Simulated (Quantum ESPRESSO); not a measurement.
Troubleshooting Quantum ESPRESSO: a failed run on Y3In5 (Cmcm, 16 atoms in the cell). The aim is a self-consistent single point with DFT, LDA (PZ), plane waves, GBRV 1.5 ultrasoft (LDA) pseudopotentials.

This input was run:

```fortran
&CONTROL
    calculation = 'scf'
    prefix = 'scf'
    outdir = './tmp/'
    pseudo_dir = './'
    verbosity = 'high'
    tprnfor = .true.
    tstress = .true.
/
&SYSTEM
    ibrav = 0
    nat = 16
    ntyp = 2
    ecutwfc = 40
    ecutrho = 320
    occupations = 'smearing'
    smearing = 'fd'
    degauss = 0.0073499
    input_dft = 'scan'
/
&ELECTRONS
    conv_thr = 1e-10
    mixing_beta = 0.5
/
ATOMIC_SPECIES
Y     88.9058  y_lda_v1.4.uspp.F.UPF
In   114.8180  in_lda_v1.4.uspp.F.UPF
CELL_PARAMETERS {angstrom}
   4.897889000    -4.002055000     0.000000000
   4.897889000     4.002055000     0.000000000
   0.000000000     0.000000000    10.290717000
ATOMIC_POSITIONS {angstrom}
Y     4.897889000    1.002594819    2.572679250
Y     4.897889000   -1.002594819    7.718037750
Y     7.806549362    0.000000000    5.145358500
Y     1.989228638    0.000000000    5.145358500
Y     1.989228638    0.000000000    0.000000000
Y     7.806549362    0.000000000    0.000000000
In    4.897889000   -3.927456695    2.572679250
In    4.897889000    3.927456695    7.718037750
In    4.897889000   -1.525503325    0.475328218
In    4.897889000    1.525503325    9.815388782
In    4.897889000    1.525503325    5.620686718
In    4.897889000   -1.525503325    4.670030282
In    2.786017221   -1.660692743    2.572679250
In    7.009760779    1.660692743    7.718037750
In    2.786017221    1.660692743    7.718037750
In    7.009760779   -1.660692743    2.572679250
K_POINTS {automatic}
3 3 2  0 0 0
```

Log, with long lists cut:

```
 %%%%%%%%%%%%%%%%%%%%%%%%%%%%%%%%%%%%%%%%%%%%%%%%%%%%%%%%%%%%%%%%%%%%%%%%%%%%%%
     Error in routine set_dft_from_name (2):
     libxc needed for this functional
 %%%%%%%%%%%%%%%%%%%%%%%%%%%%%%%%%%%%%%%%%%%%%%%%%%%%%%%%%%%%%%%%%%%%%%%%%%%%%%

     stopping ...
```

**Question.** From the messages shown, name the fault and mend the input.

**Answer.** The fault is a functional that needs a library missing from this build. The functional is available through Libxc alone, and this build has none. To fix it, remove `input_dft`, so that the run takes the LDA of its pseudopotential files, as the aim asks. A build with Libxc would recognise SCAN, but that is not the LDA wanted here. The program stopped before any SCF iteration.

An input that runs soundly differs in these lines (not the only fix; some lines may just follow from the change or write a value another way):
```diff
-    input_dft = 'scan'
```

With that input, the run converged in 14 iterations: free energy E − TS -25697.3522 eV; Fermi level (on the code's own zero) 11.16 eV; pressure -3.79 GPa; largest force (vector length) 0.038 eV/Å (DFT, LDA (PZ), plane waves, GBRV 1.5 ultrasoft (LDA) pseudopotentials).

On the sound input: the starting cell comes from a database of computed structures (which also holds hypothetical and non-ambient phases and stackings), without a prior relaxation at this level. Its lattice was rescaled by a random factor within 2.5 % of one. With a pressure of about -4 GPa the cell is away from its equilibrium volume at this level. Without a gap this mesh is coarse (it stands for a supercell whose shortest vector is 19 Å).
